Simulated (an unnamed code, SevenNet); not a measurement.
For Ta₂Si (I4/mcm, No. 140, 6 atoms in the cell; start mp-2783), the machine-learned potential SevenNet-l3i5 (trained on PBE and PBE+U data) gives:

```
Property              Value
------------------  -------
lattice constant a  6.188 Å
c axis length       5.098 Å
```

Q: What does r²SCAN (plane waves, PAW; the unnamed code) give for the same quantities?

A: 
- lattice constant a: 6.168 Å (shrinks by 0.3 %)
- lattice parameter c: 5.049 Å (falls by 1.0 %)

Changes are worked out from the printed values.

Unless a cell is named, each level is at its own relaxed cell (SevenNet-l3i5 16.27, r²SCAN 16.01 Å³/atom).

Levels without +SOC leave out spin–orbit coupling, which shifts energies and cells of such heavy elements.

Caveats: the relaxation could not lower the start's symmetry, so the cell can be a saddle point above a distorted one (SevenNet-l3i5, r²SCAN). The unnamed code's density-functional and Hartree–Fock values are scalar-relativistic unless marked +SOC, with PAW data made under PBE.

A start named mp-… is a Materials Project structure, which need not be a measured phase.
